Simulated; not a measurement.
Consider a (110) superlattice of 7 layers of Ge and 7 of ZnSe (Ge in the diamond type, ZnSe in the zinc blende type), in-plane lattice that of GaAs; the cell holds Ge14Zn7Se7; the substrate's cell, relaxed on its own mesh, departs from cubic by 0.1 %.

Level of theory: PBE (plane waves to 420 eV, PAW). Spin–orbit coupling is left out; PBE gaps are too small against experiment. Its k-point mesh 8×6×1, Fermi–Dirac width 0.01 eV.

Task: Predict its period and gap.

Result: 
- period = 28.55 Å
- in-plane lattice vector = 4.064 Å
- strain of bulk Ge held on this lattice, in plane and along the normal = -0.24 and -0.34 %, then +0.22 %
- PBE gap of the superlattice over the mesh and listed points off it = under 0.05 eV
